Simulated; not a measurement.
We look at the reaction energy. Reaction: 1/2 H2 (gas) + H2O (gas) → H3O (Pmn2₁). The sign is products less reactants.

H3O (Pmn2₁), 8 atoms in the cell; this is a structure built by hand that this text hasn't matched to a measured one, k-point mesh 8×8×8 on the run's own vectors.
```xyz
8
Lattice="3.6941 0.0000 0.0000 0.0000 3.7475 0.0000 0.0000 0.0000 6.1325" Properties=species:S:1:pos:R:3 pbc="T T T"
O      0.0000     3.0379     0.0281
H      0.0000     3.5028     0.9789
H      0.8713     3.3278     5.6290
H      2.8228     3.3278     5.6290
O      1.8471     0.7096     3.0944
H      1.8471     0.2447     4.0452
H      2.7184     0.4198     2.5627
H      0.9757     0.4198     2.5627
```

An isolated H2 molecule (singlet) in a box of 11 × 11 × 13 Å.

An isolated H2O molecule (singlet) in a box of 11 × 13 × 13 Å.

All numbers come from an electronic-structure code, plane waves with PAW, the program's default PAW set, cutoff 420 eV, 500 eV for r2SCAN. The structures are at rest with PBE+D3(BJ); other levels are single points on them. Neutral cells; Fermi-Dirac smearing of at most 0.05 eV in the solids, energies taken to zero width. The lattices are those relaxed with PBE+D3(BJ), so at other levels the solids can be strained, which adds to the spread. A dispersion term (D3(BJ), or D4 for r2SCAN) was computed beside these levels and is taken off wherever the name lacks it. Static lattices, no vibrational contributions. No structure search was made; lower ones may exist.

Problem. What value does r2SCAN give?

Solution. 2.04 eV, for 1/2 H2 (gas) + H2O (gas) → H3O (Pmn2₁).

Problem. What do the other levels give, and how wide is the spread?

Solution. 
```
Method     value (eV)  less r2SCAN
---------  ----------  -----------
PBE              1.83        -0.21
r2SCAN+D4        1.99        -0.05
```

The levels span 0.21 eV, from PBE (1.83) to r2SCAN (2.04).
